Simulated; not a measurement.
**Effect of pressure 0.9 GPa on CuAu**

The reference is CuAu (space group P4/mmm, No. 123; a = 2.8815 Å, c = 3.6148 Å).

Modification: a hydrostatic pressure of 0.9 GPa.

Level of theory: PBE (plane waves to 420 eV, PAW, no SOC). k-mesh 16×16×13 (Γ-centred); smearing 0.05 eV (Fermi–Dirac).

| quantity | base | changed | shift |
|---|---|---|---|
| density | 14.41 g/cm³ | 14.50 g/cm³ | +0.09 g/cm³ |
| lattice parameter a | 2.882 Å | 2.875 Å | -0.0063 Å |
| c/a ratio | 1.254 | 1.255 | not resolved (within the relaxation's tolerance) |
| shortest interatomic distance | 2.724 Å | 2.718 Å | -0.006 Å |
| enthalpy H = E + PV relative to the base's energy | – | +0.08 eV/atom | – |
| band gap | zero | zero | – |

Load acts through the strain it causes; cell and atoms are relaxed under it. No phonon test of stability was made. The final runs are not spin-polarised.

The program is a code for electronic structure.
